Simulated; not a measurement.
# Effect of Fe on a Si site, symmetric start on SiO2

Start from an 18-atom supercell of SiO2 (space group P3_121, No. 152; a = 4.949 Å, c = 5.442 Å) at its relaxed geometry.

Perturbation: one Si atom is replaced by Fe, atoms relaxed at fixed cell.

All numbers come from PBEsol, spin-orbit coupling left out. k-mesh 3×5×5 (Γ-centred); smearing 0.01 eV (Fermi–Dirac).

| quantity | base | changed | shift |
|---|---|---|---|
| pressure | 0.0 GPa | 1.1 GPa | +1.1 GPa |
| gap of the supercell | 5.72 eV | 0.62 eV | -5.10 eV |
| total moment of the cell | – | 4.0 μB | – |
| largest displacement of a host atom from its site in the perfect cell | – | 0.54 Å | – |
| shift of the substituted atom off its lattice site | – | 0.24 Å | – |

Final structure:

```yaml
crystal:
  lattice:
    - [7.42403, -4.28627, 0.00000]
    - [2.47468, 4.28627, 0.00000]
    - [0.00000, 0.00000, 5.44191]
  atoms:
    - { symbol: Fe, position: [0.22706, 0.20515, 0.83483] }
    - { symbol: Si, position: [0.73670, 0.75788, 0.83238] }
    - { symbol: Si, position: [0.76533, 0.25071, 0.16281] }
    - { symbol: Si, position: [0.27236, 0.69798, 0.18126] }
    - { symbol: Si, position: [0.99603, 0.55864, 0.49777] }
    - { symbol: Si, position: [0.49838, 0.02336, 0.49100] }
    - { symbol: O, position: [0.06475, 0.38580, 0.72865] }
    - { symbol: O, position: [0.57240, 0.86910, 0.72717] }
    - { symbol: O, position: [0.28163, 0.37953, 0.10725] }
    - { symbol: O, position: [0.80408, 0.95922, 0.04197] }
    - { symbol: O, position: [0.13057, 0.74564, 0.37582] }
    - { symbol: O, position: [0.62702, 0.21811, 0.36371] }
    - { symbol: O, position: [0.71075, 0.46027, 0.94953] }
    - { symbol: O, position: [0.23851, 0.86835, 0.92903] }
    - { symbol: O, position: [0.92339, 0.35642, 0.29356] }
    - { symbol: O, position: [0.43671, 0.79685, 0.29754] }
    - { symbol: O, position: [0.85979, 0.75220, 0.60547] }
    - { symbol: O, position: [0.35454, 0.21478, 0.58024] }
```

The cell is small, so the values are those of an ordered compound at a high defect concentration; dilute-limit values will differ. The defect started on the symmetric site and kept its symmetry, so it may sit on a saddle. No Hubbard U is applied and the magnetic state is the run's own (FeSi5O12 magnetic); small cells can't hold the antiferromagnetic order that many such compounds have, so gaps and moments can be off. The defect cell is spin-polarised and ends with 4.0 μB.
